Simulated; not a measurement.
**A computed series for BeSe: pressure series**

Start from BeSe in the zinc blende structure (space group F-43m, No. 216; a = 5.178 Å).

Cell and atoms are relaxed at each pressure.

Level of theory: PBE (plane waves to 420 eV, PAW, without spin-orbit coupling).

```tsv
pressure (GPa)	band gap (eV)
-2	2.73
-1	?
0	2.67
0.9	2.65
2.1	2.62
4.5	2.56
9	2.45
15	2.32
```

Task: Fit E_g = E₀ + αP + βP² to the rows shown and predict the withheld row.

Result: Least squares on the printed values gives E₀ = 2.67 eV, α = -26.6 meV/GPa, β = 0.20 meV/GPa² (largest residual 0.00 eV); this predicts 2.70 eV, and the run gives 2.70 eV, in agreement.

Load acts through the strain it causes; cell and atoms are relaxed under it. Whether these cells are dynamically stable was not tested. Competing high-pressure phases were not computed.

The program is a first-principles code.
